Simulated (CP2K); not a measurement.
CP2K run on Sr₂Sb (I4/mmm, 6 atoms in the cell): self-consistent single point.

Method of the run: LDA (Pade form), GPW, DZVP-MOLOPT-PBE-GTH basis, GTH-PBE potentials (POTENTIAL_UZH) (CP2K 2026.2).

```
CELL_PARAMETERS angstrom
      9.61573     0.00000     0.00000
      6.95382     6.64127     0.00000
     -8.28477    -3.32064     3.57744
ATOMIC_POSITIONS crystal
  Sr 0.00000 0.50000 0.50000
  Sr 0.50000 0.00000 0.50000
  Sr 0.32191 0.32191 0.00000
  Sr 0.67809 0.67809 0.00000
  Sb 0.13467 0.13467 0.00000
  Sb 0.86533 0.86533 0.00000
```

Reference input (self-consistent single point, DFT PBEsol, GPW, DZVP-MOLOPT-PBE-GTH basis, GTH-PBE potentials (POTENTIAL_UZH)): CUTOFF = 500 Ry; REL_CUTOFF = 50 Ry; SMEAR/METHOD = FERMI_DIRAC; ELECTRONIC_TEMPERATURE = 1160.45 K; KPOINTS/SCHEME = MACDONALD 4 4 4 0.125 0.125 0.125; XC_FUNCTIONAL = PBE:PBESOL; Sr/BASIS_SET = DZVP-MOLOPT-PBE-GTH-q10; Sr/POTENTIAL = GTH-PBE-q10; Sb/BASIS_SET = DZVP-MOLOPT-PBE-GTH-q5; Sb/POTENTIAL = GTH-PBE-q5; METHOD = GPW; EPS_DEFAULT = 1e-10. This run's input differs from it in these lines:

```diff
@@ -43,6 +43,3 @@
     &XC
-      &XC_FUNCTIONAL
-        &PBE
-          PARAMETRIZATION PBESOL
-        &END PBE
+      &XC_FUNCTIONAL PADE
       &END XC_FUNCTIONAL
```

Output (repeated stretches shortened):

```
 SCF WAVEFUNCTION OPTIMIZATION

  Step     Update method      Time    Convergence         Total energy    Change
     1 NoMix/Diag. 0.20E+00      -     1.02893046      -134.3324075800 -1.34E+02
     2 Broy./Diag. 0.20E+00      -     0.00761205      -133.4278048670  9.05E-01
     3 Broy./Diag. 0.20E+00      -     0.07152377      -133.2520001052  1.76E-01
     4 Broy./Diag. 0.20E+00      -     0.00130027      -133.3817323484 -1.30E-01
     5 Broy./Diag. 0.20E+00      -     0.00990376      -133.4963672740 -1.15E-01
     6 Broy./Diag. 0.20E+00      -     0.00034760      -133.5142845788 -1.79E-02
   [... 6 lines left out ...]
    13 Broy./Diag. 0.20E+00      -     0.00004074      -133.5054728341 -3.92E-04
    14 Broy./Diag. 0.20E+00      -     0.00000174      -133.5056013809 -1.29E-04
    15 Broy./Diag. 0.20E+00      -     0.00000474      -133.5055741112  2.73E-05
    16 Broy./Diag. 0.20E+00      -     0.00000080      -133.5055672824  6.83E-06
  *** SCF run converged in    16 steps ***

  Overlap energy of the core charge distribution:               0.00000000000000
  Self energy of the core charge distribution:               -260.14107827200070
  Core Hamiltonian energy:                                     56.76697264848304
  Hartree energy:                                              89.74845405499917
  Exchange-correlation energy:                                -19.87771927488100
  Electronic entropic energy:                                  -0.00219643610453
  Fermi energy:                                                 0.20370098438372

  Total energy:                                              -133.50556728239030
  Total energy (extrapolated to T->0):                       -133.50446906433802

                     Mulliken Population Analysis

   [... lines left out ...]

 STRESS| Analytical stress tensor [bar]
 STRESS|                        x                   y                   z
 STRESS|      x       -1.48097222143E+04  -1.11896750941E+03  -2.43232449684E-02
 STRESS|      y       -1.11896750941E+03  -1.24657529328E+04  -3.58631756886E-02
 STRESS|      z       -2.43232449684E-02  -3.58631756886E-02  -1.20177792494E+04
 STRESS| 1/3 Trace                                            -1.30977514655E+04
```

The run converged in 16 iterations. Against the reference run the pressure goes from -0.45 to -1.31 GPa and the largest force stays at 0.056 eV/Å.

The starting cell comes from a database of computed structures (which also holds hypothetical and non-ambient phases and stackings), without a prior relaxation at this level. Its lattice was rescaled by a random factor within 2.5 % of one. Values carry the incompleteness of an atom-centred basis. The potentials were made for another functional than the one used. The run gives no clean gap (levels at the Fermi energy touch, overlap or are partly filled at this smearing), which alone does not show that the compound is a metal.

Cost on one core of a shared machine: roughly 90 s.
